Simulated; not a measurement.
**A short convergence ladder for Li2ZrN2 (P-3m1, 5 atoms in the cell)**

```
Li2ZrN2
1.0
    3.28815     0.00000     0.00000
   -1.64407     2.84762     0.00000
    0.00000     0.00000     5.45011
Li Zr N
2 1 2
Direct
  0.66667   0.33333   0.38357
  0.33333   0.66667   0.61643
  0.00000   0.00000   0.00000
  0.66667   0.33333   0.77690
  0.33333   0.66667   0.22310
```

Base method: LDA (PW92), default PAW files made with PBE (plane waves).

Base settings: basis.ecutwfc = 420 eV; kpoints.mp_grid.grid = 9 9 5; hamiltonian.xc = lda; hamiltonian.pseudopotentials = {kind: paw} (the program's default PAW files); scf.occupations.method = fermi_dirac; scf.occupations.width = 0.02 eV.

**The force threshold of a relaxation**

On Li₂ZrN₂ (P3m1, 5 atoms in the cell): one atom moved by 0.15 angstrom.

In this ladder: relax = atoms.

The mesh stays at the base's, so the ladder's end is converged at best in this setting alone.

Only quantities that move along the ladder and can be compared are tabulated.

| relax.f_tol | free energy less the last step's (meV/atom) | largest force left (eV/Å) | relaxation steps |
|---|---|---|---|
| 0.2 eV/Å | 0.24 | 0.0955 | 3 |
| 0.05 eV/Å | 0.00 | 0.0047 | 5 |
| 0.02 eV/Å | 0.00 | 0.0047 | 5 |
| 0.005 eV/Å | 0.00 | 0.0048 | 6 |
| 0.001 eV/Å | 0.00 | 0.0000 | 7 |

Coarsest relax.f_tol that holds the free energy within 0.2 meV/atom of the last step, with all finer ones: 0.05 eV/Å; the step before is off by 0.24 meV/atom.

Coarsest relax.f_tol that holds the largest force left within 0.02 eV/Å of the last step, with all finer ones: 0.05 eV/Å; the step before is off by 0.095 eV/Å.

On the base run: the starting cell comes from a database of computed structures (which also holds hypothetical and non-ambient phases and stackings), without a prior relaxation at this level. Its lattice was rescaled by up to half a per cent. In the base run, with a pressure of about -9 GPa the cell is away from its equilibrium volume at this level.

Keys are those of the program.
